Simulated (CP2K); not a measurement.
**Input and output of a self-consistent single point for KLaS2 (R-3m, 4 atoms in the cell) (CP2K)**

Method of the run: PBEsol, GPW, DZVP-MOLOPT-SR-GTH basis, GTH-PBE potentials (GTH_POTENTIALS) (CP2K 2026.2).

The input file:

```
&GLOBAL
  PROJECT run
  RUN_TYPE ENERGY_FORCE
  PRINT_LEVEL LOW
&END GLOBAL
&FORCE_EVAL
  METHOD Quickstep
  STRESS_TENSOR ANALYTICAL
  &DFT
    BASIS_SET_FILE_NAME BASIS_MOLOPT
    BASIS_SET_FILE_NAME BASIS_MOLOPT_UCL
    POTENTIAL_FILE_NAME GTH_POTENTIALS
    &QS
      METHOD GPW
      EPS_DEFAULT 1E-11
    &END QS
    &MGRID
      CUTOFF 500
      REL_CUTOFF 60
      NGRIDS 5
    &END MGRID
    &SCF
      SCF_GUESS ATOMIC
      EPS_SCF 1E-6
      MAX_SCF 100
      ADDED_MOS 6
      &DIAGONALIZATION
        ALGORITHM STANDARD
      &END DIAGONALIZATION
      &MIXING
        METHOD BROYDEN_MIXING
        ALPHA 0.3
        NBUFFER 12
      &END MIXING
      &SMEAR ON
        METHOD MARZARI_VANDERBILT
        SIGMA [eV] 0.1
      &END SMEAR
    &END SCF
    &KPOINTS
      SCHEME MONKHORST-PACK 4 4 4
      GAMMA_CENTERED T
    &END KPOINTS
    &XC
      &XC_FUNCTIONAL
        &PBE
          PARAMETRIZATION PBESOL
        &END PBE
      &END XC_FUNCTIONAL
    &END XC
    &PRINT
      &MO
        EIGENVALUES T
        OCCUPATION_NUMBERS T
        NDIGITS 8
        FILENAME mo
        &EACH
          QS_SCF 0
        &END EACH
        ADD_LAST NUMERIC
      &END MO
      &MULLIKEN OFF
      &END MULLIKEN
    &END PRINT
  &END DFT
  &SUBSYS
    &CELL
      A 7.71329500 0.00000000 0.00000000
      B 6.53409200 4.09884800 0.00000000
      C 6.53409300 1.87980100 3.64237700
      PERIODIC XYZ
    &END CELL
    &COORD
      SCALED
      S        0.23718000     0.23718000     0.23718000
      S        0.76282000     0.76282000     0.76282000
      La       0.50000000     0.50000000     0.50000000
      K        0.00000000     0.00000000     0.00000000
    &END COORD
    &KIND S
      BASIS_SET DZVP-MOLOPT-SR-GTH-q6
      POTENTIAL GTH-PBE-q6
    &END KIND
    &KIND La
      BASIS_SET DZVP-MOLOPT-SR-GTH-q11
      POTENTIAL GTH-PBE-q11
    &END KIND
    &KIND K
      BASIS_SET DZVP-MOLOPT-SR-GTH-q9
      POTENTIAL GTH-PBE-q9
    &END KIND
  &END SUBSYS
  &PRINT
    &FORCES ON
    &END FORCES
    &STRESS_TENSOR ON
    &END STRESS_TENSOR
  &END PRINT
&END FORCE_EVAL
```

Log, with long lists cut:

```
 GLOBAL| Method name                                                        CP2K
 GLOBAL| Project name                                                        run
 GLOBAL| Run type                                                   ENERGY_FORCE

 TOTAL NUMBERS AND MAXIMUM NUMBERS

  Total number of            - Atomic kinds:                                   3
                             - Atoms:                                          4
                             - Shell sets:                                     4
                             - Shells:                                        24
                             - Primitive Cartesian functions:                 21
                             - Cartesian basis functions:                     74
                             - Spherical basis functions:                     66

  Maximum angular momentum of- Orbital basis functions:                        3
                             - Local part of the GTH pseudopotential:          2
                             - Non-local part of the GTH pseudopotential:      3

 SCF PARAMETERS         Density guess:                                    ATOMIC
                        max_scf:                                             100
                        max_diis:                                              4
                        eps_scf:                                        1.00E-06
                        eps_diis:                                       1.00E-01
                        eps_eigval:                                     1.00E-05
                        level_shift [a.u.]:                             0.000000
                        added MOs                                         6    0
                        Mixing method:                            BROYDEN_MIXING
                                                charge density mixing in g-space
                        Smear method:                         MARZARI_VANDERBILT
                        Smearing width (sigma) [a.u.]:                  3.67E-03
                        Accuracy threshold:                             1.00E-10
                        No outer SCF

 Extrapolation method: initial_guess

 Number of electrons:                                                         32
 Number of occupied orbitals:                                                 16
 Number of molecular orbitals:                                                22

 Number of orbital functions:                                                 66
 Number of independent orbital functions:                                     66

 SCF WAVEFUNCTION OPTIMIZATION

  Step     Update method      Time    Convergence         Total energy    Change
     1 NoMix/Diag. 0.30E+00      -     2.21212028       -80.6350597863 -8.06E+01
     2 Broy./Diag. 0.30E+00      -     0.06221131       -79.9513392259  6.84E-01
     3 Broy./Diag. 0.30E+00      -     0.04639345       -80.2786809931 -3.27E-01
     4 Broy./Diag. 0.30E+00      -     0.01101221       -80.4470660181 -1.68E-01
     5 Broy./Diag. 0.30E+00      -     0.00318061       -80.4570332175 -9.97E-03
     6 Broy./Diag. 0.30E+00      -     0.00160279       -80.4577903637 -7.57E-04
     7 Broy./Diag. 0.30E+00      -     0.00066391       -80.4515774586  6.21E-03
     8 Broy./Diag. 0.30E+00      -     0.00012152       -80.4507101118  8.67E-04
     9 Broy./Diag. 0.30E+00      -     0.00009927       -80.4511050851 -3.95E-04
    10 Broy./Diag. 0.30E+00      -     0.00000468       -80.4513140248 -2.09E-04
    11 Broy./Diag. 0.30E+00      -     0.00001231       -80.4512701678  4.39E-05
    12 Broy./Diag. 0.30E+00      -     0.00000027       -80.4512525473  1.76E-05

  *** SCF run converged in    12 steps ***

  Electronic density on regular grids:        -31.9999999999        0.0000000001
  Core density on regular grids:               31.9999999997       -0.0000000003
  Total charge density on r-space grids:       -0.0000000003
  Total charge density g-space grids:          -0.0000000003

  Overlap energy of the core charge distribution:               0.00000000000005
  Self energy of the core charge distribution:               -169.28418063495923
  Core Hamiltonian energy:                                     36.87562194203956
  Hartree energy:                                              65.06739161291190
  Exchange-correlation energy:                                -13.11008546724384
  Smearing free energy correction:                             -0.00000000000000
  Fermi energy:                                                 0.19743369994054

  Total energy:                                               -80.45125254725153

 ENERGY| Total FORCE_EVAL ( QS ) energy [hartree]            -80.451252298191591

 FORCES| Atomic forces [hartree/bohr]
 FORCES|   Atom     x               y               z               |f|
 FORCES|      1 -1.97101307E-03 -5.67032390E-04 -3.45491538E-04   2.07985160E-03
 FORCES|      2  1.97101273E-03  5.67028899E-04  3.45493487E-04   2.07985064E-03
 FORCES|      3  1.87367973E-09  2.30464675E-09 -8.73283152E-10   3.09591600E-09
 FORCES|      4 -1.53325161E-09  1.18772453E-09 -1.07657179E-09   2.21823282E-09
 FORCES| Sum    -2.32140025E-12  1.19558377E-12 -1.32050872E-12
 FORCES| Total atomic force                                       2.92610030E-12

 STRESS| Analytical stress tensor [bar]
 STRESS|                        x                   y                   z
 STRESS|      x       -6.43106352192E+03  -2.91537102488E+02  -1.77723952700E+02
 STRESS|      y       -2.91537102488E+02  -5.50142988174E+03  -5.11200279037E+01
 STRESS|      z       -1.77723952700E+02  -5.11200279037E+01  -5.44889865748E+03
 STRESS| 1/3 Trace                                            -5.79379735371E+03
```

The run converged in 12 iterations.

The starting cell comes from a database of published, mostly measured structures (it also holds non-ambient and calculated ones), without a prior relaxation at this level. Values carry the incompleteness of an atom-centred basis. The potentials were made for another functional than the one used.

Cost on one core of a shared machine: roughly 90 s.
